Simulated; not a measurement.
# SnO, response to strain and stress

Take SnO in the litharge type structure (space group P4/nmm, No. 129; a = 3.793 Å, c = 4.764 Å) as the base. Axes: x, y, z lie along a, b, c of the conventional cell.

Atoms relax in every strained cell; under biaxial strain the out-of-plane vector relaxes, under stress the whole cell.

Method: r2SCAN+rVV10, no spin-orbit coupling.

Candidates:
(a) isotropic strain +1.97 %
(b) biaxial strain −0.38 %, plane normal [001]
(c) tensor shear ε_yz = +1.38 %
(d) biaxial strain +1.80 %, plane normal [001]
(e) 2 GPa uniaxial compression along x

Before the change:

| Property | Value |
|---|---|
| Band gap | 0.01 eV |

Task: Order them by band gap, lowest first.

Result: (b) biaxial strain −0.38 %, plane normal [001] (zero), (c) tensor shear ε_yz = +1.38 % (0.02 eV), (e) 2 GPa uniaxial compression along x (0.05 eV), (d) biaxial strain +1.80 %, plane normal [001] (0.33 eV), (a) isotropic strain +1.97 % (0.54 eV)

Real SnO is a semiconductor with a small indirect gap, which this level of theory nearly closes. Gaps are read at sampled k-points. In (e) the valence band top lies away from Γ, between such points, so its true gap is somewhat smaller than listed, and (c) and (e) are best taken as tied. Relaxations keep the symmetry that start and load share; stability was not tested. Whether a small gap is open or closed can change with the level of theory.
